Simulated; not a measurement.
# α-phase Li3N: smallest direct gap on the k points sampled by level of theory

No measured value is used here.

```csv
level (code),value (eV)
LDA,1.36
BLYP,1.56
PBE,…
PBEsol,1.23
RPBE,1.24
r²SCAN,1.65
G0W0@HSE06,2.83
G0W0@PBEsol,…
```

Fill in the missing entries.


- PBE, value (eV): 1.26
- G0W0@PBEsol, value (eV): 2.21

At these levels the smallest gap is indirect and lower: LDA 1.14, BLYP 1.35, PBE 1.05, PBEsol 1.02, RPBE 1.04, r²SCAN 1.43, G0W0@HSE06 2.62, G0W0@PBEsol 2.02 eV. Computed values are for a static lattice.  G0W0@HSE06: GW on a hybrid start was not checked against another program. Values are at the measured cell. Cutoffs differ between the levels. The program's density-functional and Hartree–Fock values are scalar-relativistic unless marked +SOC, with PAW data made under PBE.
